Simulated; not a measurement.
A self-consistent single point of LaCu₂ (P1, 3 atoms in the cell) with the unnamed code.

Computed with LDA (PW92), PAW files made with PBE (plane waves; the unnamed code).

The change in words: atoms moved at random. Reference geometry:
```
CELL_PARAMETERS angstrom
      4.30029     0.00000     0.00000
     -2.15015     3.72416     0.00000
      0.00000     0.00000     3.85096
ATOMIC_POSITIONS crystal
  La 0.00000 0.00000 0.00000
  Cu 0.33333 0.66667 0.50000
  Cu 0.66667 0.33333 0.50000
```

Reference input (self-consistent single point, DFT, LDA (PW92), plane waves, PAW files made with PBE): kpoints.mp_grid.grid = 9 9 9; hamiltonian.xc = lda; hamiltonian.pseudopotentials = {kind: paw} (the program's default PAW files); scf.occupations.method = fermi_dirac; scf.occupations.width = 0.05 eV. This run's input differs from it in these lines:

Unnamed-code input:
```diff
@@ -6,5 +6,5 @@
   atoms:
-    - { symbol: La, position: [0.000000, 0.000000, 0.000000] }
-    - { symbol: Cu, position: [0.333333, 0.666667, 0.500000] }
-    - { symbol: Cu, position: [0.666667, 0.333333, 0.500000] }
+    - { symbol: La, position: [-0.017514, -0.018095, -0.012929] }
+    - { symbol: Cu, position: [0.350192, 0.683098, 0.507443] }
+    - { symbol: Cu, position: [0.667323, 0.334997, 0.505486] }
 kpoints:
```

The program printed (abridged):

```
SCF iter   1: F=—  HF=-19212.150424 eV  |F-HF|=—  |Δ(HF+E_count)|=         —  Δρ=1.56e0  dr2=1.63e3  ethr=3.10e-3  ⟨swp⟩=3.7  Hψ=35528  notcnv=0
all-band conjugate gradients solve this SCF's bands
preconditioner: auto → Kerker (q_TF=auto, 2.626 Å⁻¹)
SCF iter   2: F=—  HF=-19192.302580 eV  |F-HF|=—  |Δ(HF+E_count)|=    1.98e1  Δρ=3.50e-1  dr2=9.68e1  ethr=3.10e-3  ⟨swp⟩=5.0  Hψ=79792  notcnv=0
automatic band count: the SCF goes on with 35 bands, as 30 were too few: the levels above may hold too much charge
   [... lines left out ...]
SCF iter  14: F=—  HF=-19188.109036 eV  |F-HF|=—  |Δ(HF+E_count)|=   2.31e-6  Δρ=1.61e-4  dr2=1.82e-5  ethr=7.92e-8  ⟨swp⟩=2.0  Hψ=18677  notcnv=0  defer=243
SCF iter  15: F=—  HF=-19188.109032 eV  |F-HF|=—  |Δ(HF+E_count)|=   3.21e-6  Δρ=4.12e-5  dr2=8.97e-7  ethr=3.72e-8  ⟨swp⟩=2.0  Hψ=16599  notcnv=0  defer=243
SCF iter  16: F=—  HF=-19188.109032 eV  |F-HF|=—  |Δ(HF+E_count)|=   3.16e-7  Δρ=1.26e-5  dr2=1.17e-7  ethr=1.83e-9  ⟨swp⟩=2.0  Hψ=19632  notcnv=0  defer=243
SCF iter  17: F=-19188.109032 eV  HF=-19188.109032 eV  |F-HF|=1.81e-9  |Δ(HF+E_count)|=   2.82e-8  Δρ=1.93e-6  dr2=3.14e-9  ethr=2.04e-10  ⟨swp⟩=7.0  Hψ=52687  notcnv=0
SCF 1 converged in 17 iterations: F = -19188.109032 eV  dr2 = 3.14e-9
Free energy (F): -19188.109032 eV
Internal energy: -19188.091064 eV  (E = F + TS)
E sigma→0 (E₀):  -19188.100048 eV
Entropy (-TS):   -0.017968 eV (-5.989 meV/atom)
Fermi energy:    12.524705 eV
--- Forces (eV/Å), atoms counted from 1 ---
  atom   1  La     0.18816783     0.31603350     0.25554498
  atom   2  Cu    -0.21390219    -0.34814548    -0.14108851
  atom   3  Cu     0.02573426     0.03211128    -0.11446582
--- Stress (GPa, compression-positive) ---
       -5.734689      -0.240397       0.103695
       -0.240397      -4.922485       0.163690
        0.103695       0.163690      -4.291600
  P = ⅓ Tr σ = -4.9829 GPa (-49.829 kbar)
  The stress holds the Pulay correction. Without it, at fixed plane waves, as pw.x and ABINIT print it: P = -5.0219 GPa
```

The run converged in 17 iterations. Against the reference run the free energy goes up by 12.7 meV/atom, the pressure goes from -5.35 to -4.98 GPa and the largest force goes from 0.000 to 0.448 eV/Å.

The starting cell comes from a database of computed structures (which also holds hypothetical and non-ambient phases and stackings), without a prior relaxation at this level. For this run, on top of that: atoms moved at random. Spin polarisation is off. With a pressure of about -5 GPa the cell is away from its equilibrium volume at this level. The unnamed code's pressure includes its estimate of the finite-basis (Pulay) stress.

Cost on one core of a shared machine: roughly 50 s.
